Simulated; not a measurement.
## CdIn2Te4: response to strain

The reference is CdIn2Te4 (space group I-4, No. 82; a = 6.2338 Å, c = 12.4200 Å). Axes: x, y, z lie along a, b, c of the conventional cell.

Strains are applied to the cell and any free atomic positions relax.

All numbers come from an electronic-structure code, PBEsol, PAW, cutoff 420 eV, scalar-relativistic without spin-orbit coupling.

Notes on the quantities. pressure: mean of the normal stresses, compression positive.

| variant | electron mass | volume per atom | largest internal atomic displacement | band gap | pressure |
|---|---|---|---|---|---|
| base | 0.12 mₑ along c, 0.073 mₑ across (at Γ) | 34.47 Å³ | – | 0.80 eV | 0.00 GPa |
| uniaxial strain ε_xx = +0.75 % | ___ | 34.73 Å³ | ___ | 0.80 eV | -0.19 GPa |
| uniaxial strain ε_xx = +1.50 % | 0.12 mₑ along z, 0.076 mₑ across (at Γ) | 34.99 Å³ | 0.023 Å | 0.80 eV | ___ |
| uniaxial strain ε_xx = +2.25 % | 0.12 mₑ along z, 0.077 mₑ across (at Γ) | 35.25 Å³ | 0.035 Å | 0.79 eV | -0.53 GPa |
| uniaxial strain ε_xx = +3.00 % | 0.081 mₑ along x, 0.077 mₑ along y, 0.12 mₑ along z (at Γ) | 35.51 Å³ | 0.048 Å | 0.79 eV | ___ |

Question: Some entries are withheld; estimate them.

Answer: 
- uniaxial strain ε_xx = +0.75 %, electron mass: 0.12 mₑ along z, 0.074 mₑ across (at Γ)
- uniaxial strain ε_xx = +0.75 %, largest internal atomic displacement: 0.011 Å
- uniaxial strain ε_xx = +1.50 %, pressure: -0.36 GPa
- uniaxial strain ε_xx = +3.00 %, pressure: -0.68 GPa

With Te present, leaving out spin-orbit coupling can change the band edges. Masses are band curvatures over ±0.01 Å⁻¹ around the edge. Stability against distortions was not tested.
